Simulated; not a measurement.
## Response to strain in Si

The reference is Si in the diamond structure (space group Fd-3m, No. 227; a = 5.4338 Å). Axes: x, y, z lie along the cube axes.

Strains are applied to the cell and any free atomic positions relax; under biaxial strain the out-of-plane vector relaxes too.

Computed with PBEsol/PAW, no spin-orbit coupling.

```tsv
biaxial strain, plane normal [001], relaxed out of plane (%)	out-of-plane strain (%)
-3	2.37
-2.5	1.97
-2	1.58
-1.5	?
-1	0.79
-0.5	0.39
0	0.00
```

**Question.** Fit ε⊥ = −νε + γε² (strains in %) to the rows shown and predict the withheld row.

**Answer.** Least squares on the printed values gives ν = 0.79 (the biaxial Poisson response) and γ = 0.001 (largest residual 0.00 %); this predicts 1.18 %, and the run gives 1.19 %, in agreement.

No phonon test of stability was made.
